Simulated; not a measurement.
Consider ZnS in the wurtzite structure (space group P6_3mc, No. 186; a = 3.8451 Å, c = 6.3057 Å). Axes: x lies along a and z along c of the hexagonal cell.

(Cell as relaxed with PBE.)

Levels (PAW, earlier PAW set): PBE (420 eV, no SOC); r2SCAN (500 eV, no spin-orbit coupling).

Each level relaxes its own structure.

```tsv
base	PBE	r2SCAN
volume per atom	20.19 Å³	19.60 Å³
lattice parameter a	7.266 bohr	7.194 bohr
band gap	2.07 eV	2.77 eV
```

Perturbation: tensile biaxial strain of 0.45 % in the plane normal to [001], as in epitaxy on a mismatched substrate; the out-of-plane cell vector and the atoms relax.

```csv
quantity,PBE,r2SCAN
band gap,2.06 eV,[?]
shortest interatomic distance,4.465 bohr,[?]
gap character,direct at Γ,[?]
electron mass,"0.16 mₑ out of plane, 0.18 mₑ in plane (at Γ)",[?]
```

Q: What does r2SCAN give?

A: 
- band gap, r2SCAN: 2.76 eV
- shortest interatomic distance, r2SCAN: 4.422 bohr
- gap character, r2SCAN: direct at Γ
- electron mass, r2SCAN: 0.18 mₑ out of plane, 0.20 mₑ in plane (at Γ)

PBE's band gap lies 0.70 eV below r2SCAN's; PBE's shortest interatomic distance lies 0.0438 bohr above r2SCAN's (1.0 %); the two agree on the gap character. Neither level is exact; r2SCAN is the comparison here, not a measurement.

Masses are band curvatures over ±0.01 Å⁻¹ around the edge. Whether these cells are dynamically stable was not tested.
